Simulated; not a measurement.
H2S on the (0001) surface of 4H silicon carbide (outer Si closed by OH, outer C by H; a constructed slab, bottom: C), one in a cell of 33 Å², energies for each. Energies are against H2S(g), without zero-point or thermal terms; each row is named by its start (#2, #3: further inequivalent places of a kind).

Host crystal: 4H silicon carbide, with a band gap (PBE, scalar-relativistic without spin-orbit coupling).

Level of theory: PBE with D3(BJ) dispersion (plane waves to 420 eV, PAW).

Slab: 47 atoms, 11.4 Å thick at the start with caps and adatoms under the adsorbate (thin: gaps and levels are the slab's own); k 4x4x1, smearing 0.01 eV, dipole-corrected; 20 atoms held, the rest relaxed; each run with such symmetry as its start has; no spin, no spin-orbit, no U.

A negative adsorption energy means that the adsorbate is more stable on the surface than in its reference. Starts that drift may end in the same place. Heights count from the host atoms within 0.3 Å of the top one.

```
starting site    E_ads (eV)  height (Å)  nearest host atom (Å)                     bonded to  change of the vacuum step (eV)  lateral drift (Å)
---------------  ----------  ----------  ---------------------  ----------------------------  ------------------------------  -----------------
top H                 -0.31        2.36                 H 2.40  none within bonding distance                            0.66                0.7
hollow H-H-H          -0.31        2.37                 H 2.41  none within bonding distance                            0.65                1.6
hollow H-H-H #2       -0.31        2.37                 H 2.41  none within bonding distance                            0.67                1.1
```
